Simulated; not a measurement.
Start of a relaxation of (CaS)9/(LiBr)3 rock salt (001) superlattice on CaS:

```xyz
24
Lattice="4.0389 0.0000 0.0000 0.0000 4.0389 0.0000 0.0000 0.0000 33.7360" Properties=species:S:1:pos:R:3 pbc="T T T"
Ca     0.0000     0.0000     0.0000
S      2.0194     2.0194     0.0000
Ca     2.0194     2.0194     2.8559
S      0.0000     0.0000     2.8559
Ca     0.0000     0.0000     5.7118
S      2.0194     2.0194     5.7118
Ca     2.0194     2.0194     8.5677
S      0.0000     0.0000     8.5677
Ca     0.0000     0.0000    11.4236
S      2.0194     2.0194    11.4236
Ca     2.0194     2.0194    14.2795
S      0.0000     0.0000    14.2795
Ca     0.0000     0.0000    17.1354
S      2.0194     2.0194    17.1354
Ca     2.0194     2.0194    19.9913
S      0.0000     0.0000    19.9913
Ca     0.0000     0.0000    22.8472
S      2.0194     2.0194    22.8472
Li     2.0194     2.0194    25.6140
Br     0.0000     0.0000    25.6140
Li     0.0000     0.0000    28.2916
Br     2.0194     2.0194    28.2916
Li     2.0194     2.0194    30.9693
Br     0.0000     0.0000    30.9693
```

Calculation: PBE (plane waves to 420 eV, PAW). Spin–orbit coupling is left out. Its k-point mesh 6×6×1, Fermi–Dirac width 0.01 eV.

Held fixed: cell quantities a, b, angles; free forces relaxed under 0.02 eV/Å.

Task: What does it relax into, and how much energy is released?

Result: The energy falls by 0.178 eV, and the end has space group P4/mmm, which the start had and the run cannot lower.

```xyz
24
Lattice="4.0389 0.0000 0.0000 0.0000 4.0389 0.0000 0.0000 0.0000 33.8818" Properties=species:S:1:pos:R:3 pbc="T T T"
Ca     0.0000     0.0000     0.0965
S      2.0194     2.0194     0.0202
Ca     2.0194     2.0194     2.8929
S      0.0000     0.0000     2.9157
Ca     0.0000     0.0000     5.7651
S      2.0194     2.0194     5.7585
Ca     2.0194     2.0194     8.6163
S      0.0000     0.0000     8.6181
Ca     0.0000     0.0000    11.4730
S      2.0194     2.0194    11.4730
Ca     2.0194     2.0194    14.3296
S      0.0000     0.0000    14.3278
Ca     0.0000     0.0000    17.1808
S      2.0194     2.0194    17.1874
Ca     2.0194     2.0194    20.0530
S      0.0000     0.0000    20.0302
Ca     0.0000     0.0000    22.8494
S      2.0194     2.0194    22.9257
Li     2.0194     2.0194    25.5247
Br     0.0000     0.0000    25.7628
Li     0.0000     0.0000    28.4139
Br     2.0194     2.0194    28.4139
Li     2.0194     2.0194    31.3030
Br     0.0000     0.0000    31.0650
```
